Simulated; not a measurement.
rock salt SrTe, (001) cell, strained to PbTe +2.0% (held in plane at the lattice of PbTe strained by +2 %): strain -0.29 and -0.29 % in plane, +0.05 % along the normal after relaxing.

```
CELL_PARAMETERS angstrom
      4.73819     0.00000     0.00000
      0.00000     4.73819     0.00000
      0.00000     0.00000     6.72358
ATOMIC_POSITIONS crystal
  Sr 0.00000 0.00000 0.00000
  Te 0.50000 0.50000 0.00000
  Sr 0.50000 0.50000 0.50000
  Te 0.00000 0.00000 0.50000
```

Levels used, each named beside its values: PBE (plane waves to 420 eV, PAW); r2SCAN (plane waves to 500 eV, PAW); PBE with spin-orbit coupling (plane waves to 420 eV, PAW); HSE06 (plane waves to 420 eV, PAW); HSE06 with spin-orbit coupling (plane waves to 420 eV, PAW). Geometries and values that name no level are of the first. Values not marked SOC have no spin–orbit coupling. Its k-point mesh 7×7×5, Fermi–Dirac width 0.01 eV. HSE06 ran on meshes of its own (4×4×3); its edges and gaps are taken over the mesh and over extra points off it, mostly where PBE has its edges.

All levels ran on one geometry.

```csv
level,mesh,gap (eV),valence edge over the mean potential (eV),conduction edge (eV)
PBE,7×7×5,1.77,2.07,3.84
r2SCAN,7×7×5,2.17,1.84,4.01
HSE06,4×4×3,…,…,…
PBE+SOC,7×7×5,1.50,2.34,3.84
HSE06+SOC,4×4×3,…,…,…
```

Q: Some entries are withheld; supply them.

A: 
- HSE06, gap (eV): 2.49
- HSE06, valence edge over the mean potential (eV): 1.57
- HSE06, conduction edge (eV): 4.06
- HSE06+SOC, gap (eV): 2.19
- HSE06+SOC, valence edge over the mean potential (eV): 1.87
- HSE06+SOC, conduction edge (eV): 4.06
